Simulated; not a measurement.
W2C (space group P-3m1, No. 164)

```yaml
crystal:
  lattice:
    - [3.04152, 0.00000, 0.00000]
    - [-1.52076, 2.63404, 0.00000]
    - [0.00000, 0.00000, 4.64726]
  atoms:
    - { symbol: C, position: [0.00000, 0.00000, 0.00000] }
    - { symbol: W, position: [0.33333, 0.66667, 0.25452] }
    - { symbol: W, position: [0.66667, 0.33333, 0.74548] }
```

Method: r2SCAN+rVV10 (plane waves to 500 eV, PAW, without spin-orbit coupling). Γ-centred 18×18×10 mesh, Fermi–Dirac width 0.05 eV.

| Quantity | Value |
|---|---|
| Volume per atom | 12.41 Å³ |
| Density | 16.93 g/cm³ |
| Band gap | zero |
| Total energy | -7013.465 eV/atom (σ→0; compares only within this code and set-up) |

Whether these cells are dynamically stable was not tested. The final runs are not spin-polarised.

The program is a first-principles code.
